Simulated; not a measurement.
Output of an unnamed-code run (abridged):

```
WARN basis.ecutwfc = 420 eV, the default
WARN dft: RAYON_NUM_THREADS=1 ignored (pool sized by the plan → 1); use --threads N
Pseudopotentials: kind: paw
Pseudopotential: K, paw, valence charge 9
Pseudopotential: Se, paw, valence charge 16
Crystal: 3 atoms, lattice volume = 112.889 Å³
Basis set: ecut = 420 eV, 2229 PW (Γ)
Bands: 21, of which v1, the nominal top of the filled ones, is band 17 counted from 1 (16 counted from 0)
Symmetry: 48 space group operations
Space group: Fm-3m (ITA 225), of the structure as read, at distance tolerance 4.8e-5 Å
k-points: 29 of 512
PAW frozen core: K, regenerated for the run's functional, and the local potential with it
PAW frozen core: Se, regenerated for the run's functional, and the local potential with it
Initial density: superposition of atomic densities (chi_scale 0.1, normalization cell, long waves kept (reshape's long-wave potential 0.00 eV rms))
Initial wavefunctions: pseudopotential atomic-orbital guess
Eigensolver: davidson
Functional: x = slater, c = lda
SCF iter   1: F=—  HF=-8380.535637 eV  |F-HF|=—  |Δ(HF+E_count)|=         —  Δρ=4.52e-2  dr2=3.72e0  ethr=3.10e-3  ⟨swp⟩=4.3  Hψ=2649  notcnv=0  defer=34
all-band conjugate gradients solve this SCF's bands
preconditioner: auto → none
SCF iter   2: F=—  HF=-8379.378508 eV  |F-HF|=—  |Δ(HF+E_count)|=    1.16e0  Δρ=1.79e-2  dr2=6.90e-1  ethr=3.10e-3  ⟨swp⟩=3.8  Hψ=1621  notcnv=0  defer=44
SCF iter   3: F=—  HF=-8379.160571 eV  |F-HF|=—  |Δ(HF+E_count)|=   2.18e-1  Δρ=8.14e-3  dr2=6.90e-2  ethr=2.03e-3  ⟨swp⟩=2.2  Hψ=806  notcnv=0  defer=43
SCF iter   4: F=—  HF=-8379.139735 eV  |F-HF|=—  |Δ(HF+E_count)|=   2.08e-2  Δρ=8.64e-4  dr2=1.14e-3  ethr=2.03e-4  ⟨swp⟩=2.0  Hψ=1172  notcnv=0  defer=48
SCF iter   5: F=—  HF=-8379.139644 eV  |F-HF|=—  |Δ(HF+E_count)|=   9.12e-5  Δρ=2.52e-4  dr2=4.21e-5  ethr=3.35e-6  ⟨swp⟩=2.0  Hψ=1164  notcnv=0  defer=54
SCF iter   6: F=—  HF=-8379.139717 eV  |F-HF|=—  |Δ(HF+E_count)|=   7.34e-5  Δρ=6.91e-5  dr2=3.77e-6  ethr=1.24e-7  ⟨swp⟩=3.0  Hψ=1144  notcnv=0  defer=48
SCF iter   7: F=-8379.139718 eV  HF=-8379.139718 eV  |F-HF|=7.46e-8  |Δ(HF+E_count)|=   6.75e-7  Δρ=6.36e-6  dr2=8.53e-8  ethr=2.94e-10  ⟨swp⟩=6.6  Hψ=3744  notcnv=0
SCF 1 converged in 7 iterations: F = -8379.139718 eV  dr2 = 8.53e-8
SCF converged after 7 iterations
Free energy (F): -8379.139718 eV
Harris-Foulkes:  -8379.139718 eV  (|F-HF|=7.46e-8)
Internal energy: -8379.139718 eV  (E = F + TS)
E sigma→0 (E₀):  -8379.139718 eV
Fermi energy:    2.428495 eV
--- Per-component energies (eV) ---
  E_band       = -657.769687
  E_kinetic    = 620.014139
  E_local      = -4520.652853  (includes V_loc(G=0)·N_el)
  E_nonlocal   = -319.079298
  E_hartree    = 2118.959376
  E_xc         = -351.195586
  E_vxc        = -418.613275  (∫ρ·V_xc dr)
  E_paw        = -3532.209306  (= ΣΔE_a)
  E_vpaw       = -257.357060  (= ΣTr[D̂ρ^β])
  E_aug_tail   = -0.000378  (compensation charges beyond the density's cutoff)
  E_ewald      = -2397.708172
  E_core_change = 2.732360  (= ΣΔE_core)
  E_smearing   = -0.000000  (= −TS)
  E_closure    = -0.000000  (closes the sum)
  Σ components = -8379.139718   (vs F -8379.139718, Δ=0.00e0)
--- Forces (eV/Å), atoms counted from 1 ---
  atom   1  K      0.00000000     0.00000000    -0.00000000
   [... zero for the other atoms too ...]
  max |Σ_I F_I| component: 4.63e-17 eV/Å
--- Stress (GPa, compression-positive) ---
       -1.462019      -0.000000       0.000000
        0.000000      -1.462019       0.000000
        0.000000      -0.000000      -1.462019
  P = ⅓ Tr σ = -1.4620 GPa (-14.620 kbar)
  The stress holds the Pulay correction. Without it, at fixed plane waves, as pw.x and ABINIT print it: P = -1.4671 GPa
--- Band table (eV; the first three rows and the last of 29) ---
  k-point 0: bands = ["-42.6424", "-42.6424", "-42.6424", "-42.6408", "-42.6408", "-26.5608", "-26.5020", "-10.3390", "-10.3390", "-10.3390", "-10.1493", "-10.1493", "-10.1493", "-7.6715", "2.2860", "2.2860", "2.2860", "4.3275", "7.5877", "7.5877", "9.5888"]
  k-point 1: bands = ["-42.6423", "-42.6423", "-42.6423", "-42.6408", "-42.6408", "-26.5585", "-26.5042", "-10.3361", "-10.3326", "-10.3326", "-10.1712", "-10.1574", "-10.1574", "-7.6439", "2.1363", "2.3017", "2.3017", "4.6815", "7.5931", "7.5931", "9.1948"]
  k-point 2: bands = ["-42.6423", "-42.6423", "-42.6423", "-42.6408", "-42.6408", "-26.5519", "-26.5103", "-10.3320", "-10.3143", "-10.3143", "-10.2192", "-10.1800", "-10.1800", "-7.5802", "1.9050", "2.3397", "2.3397", "5.4338", "7.6396", "7.6396", "8.4304"]
  k-point 28: bands = ["-42.6423", "-42.6423", "-42.6423", "-42.6408", "-42.6408", "-26.5305", "-26.5305", "-10.4968", "-10.4078", "-10.2561", "-10.2561", "-10.1088", "-10.1067", "-7.4529", "2.0050", "2.0050", "2.4064", "5.8599", "7.7705", "7.7705", "8.5676"]
```

The structure:

```
CELL_PARAMETERS angstrom
      0.00000     3.83595     3.83595
      3.83595     0.00000     3.83595
      3.83595     3.83595     0.00000
ATOMIC_POSITIONS crystal
  K  0.25000 0.25000 0.25000
  K  0.75000 0.75000 0.75000
  Se 0.00000 0.00000 0.00000
```

### Question
What input produced this log?

### Answer
Other spellings and defaults could give the same log, and not every line can be read from it. The input that was run (DFT, LDA (PW92), plane waves, PAW files made with PBE):

Unnamed-code input:
```yaml
# K2Se
crystal:
  lattice:
    - [0.00000000, 3.83595500, 3.83595500]
    - [3.83595500, 0.00000000, 3.83595500]
    - [3.83595500, 3.83595500, 0.00000000]
  atoms:
    - { symbol: K, position: [0.25000000, 0.25000000, 0.25000000] }
    - { symbol: K, position: [0.75000000, 0.75000000, 0.75000000] }
    - { symbol: Se, position: [0.00000000, 0.00000000, 0.00000000] }
kpoints:
  mp_grid:
    grid: [8, 8, 8]
hamiltonian:
  xc: lda
  pseudopotentials:
    paw: { folder: ./paw }
    kind: paw
scf:
  occupations:
    method: fixed
output:
  forces: true
  eigenvalues: true
  stress: true
```

The starting cell comes from a database of computed structures (which also holds hypothetical and non-ambient phases and stackings), without a prior relaxation at this level. The unnamed code's pressure includes its estimate of the finite-basis (Pulay) stress.

The unnamed code is an electronic-structure program.
